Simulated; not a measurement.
Consider Ge in the diamond structure (space group Fd-3m, No. 227; a = 5.6727 Å).

All numbers come from r2SCAN, PAW, 500 eV (no spin-orbit coupling), earlier PAW set.

For the base:

| Quantity | Value |
|---|---|
| Lattice parameter a | 5.673 Å |
| Valley order | Γ 0.37 eV; L along ⟨111⟩ 0.44 eV; a point along ⟨100⟩, about 0.9 Å⁻¹ from Γ 0.79 eV |

One thing is altered: a hydrostatic pressure of 18 GPa.

**Question.** How does this affect the lattice parameter a, hole mass and valley order?

**Answer.** The lattice parameter a decreases by 0.3105 Å (5.673 Å → 5.362 Å); the hole mass (degenerate bands, along [100]) changes from 0.018, 0.21, 0.21 mₑ to 0.080, 0.18, 0.18 mₑ (at Γ); the valley order (the lowest conduction-band minima on the path, energy above the VBM, named in the base's zone) changes from Γ 0.37 eV; L along ⟨111⟩ 0.44 eV; a point along ⟨100⟩, about 0.9 Å⁻¹ from Γ 0.79 eV to a point along ⟨100⟩, about 0.9 Å⁻¹ from Γ 0.53 eV; L along ⟨111⟩ 1.05 eV; Γ 2.09 eV.

The levels and masses belong to the bands next to the band gap. Load acts through the strain it causes; cell and atoms are relaxed under it. Masses are band curvatures over ±0.01 Å⁻¹ around the edge. No phonon test of stability was made. In real Ge at ambient pressure the L valley is lowest, not Γ as r2SCAN has it here. Measured, Ge leaves this structure (for the β-tin structure) near 10.6 GPa (room temperature; as listed in arXiv:1906.07825).
